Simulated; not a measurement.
Consider InN in the zinc blende structure (space group F-43m, No. 216; a = 5.049 Å).

(Cell as relaxed with PBE.)

Levels (PAW): PBE (420 eV, without spin-orbit coupling); PBEsol (420 eV, without spin-orbit coupling).

Each level relaxes its own structure.

```csv
base,PBE,PBEsol
volume per atom,16.09 Å³,15.50 Å³
lattice parameter a,5.049 Å,4.987 Å
band gap,zero,zero
```

Modification: a fraction x = 0.25 of the In sites is given to Ga, ordered in a cell of 8 atoms (starting symmetry I-42m) and fully relaxed.

```json
[
 {"quantity": "shortest interatomic distance", "PBE": "1.987 Å", "PBEsol": "___"},
 {"quantity": "mixing energy (to 0.01 eV only: unlike meshes or grids)", "PBE": "+0.02 eV/atom", "PBEsol": "___"},
 {"quantity": "deviation of the volume from the linear (Vegard-type) interpolation", "PBE": "-0.8 %", "PBEsol": "___"},
 {"quantity": "band gap", "PBE": "zero", "PBEsol": "___"}
]
```

**Question.** What does PBEsol give?

**Answer.** 
- shortest interatomic distance, PBEsol: 1.963 Å
- mixing energy (to 0.01 eV only: unlike meshes or grids), PBEsol: +0.02 eV/atom
- deviation of the volume from the linear (Vegard-type) interpolation, PBEsol: -0.8 %
- band gap, PBEsol: zero

PBE's shortest interatomic distance lies 0.0247 Å above PBEsol's (1.3 %); the two agree on the mixing energy, deviation of the volume from the linear and band gap. Neither level is exact; PBEsol is the comparison here, not a measurement.

These are small ordered cells, not random alloys; other orderings at the same x differ. No phonon test of stability was made. All final runs are without spin polarisation. This is not the structure that InN has at room temperature and ambient pressure. This is not the structure that GaN has at room temperature and ambient pressure. A zero or small gap of In3GaN4 and InN can be the functional's error rather than a property of the material.
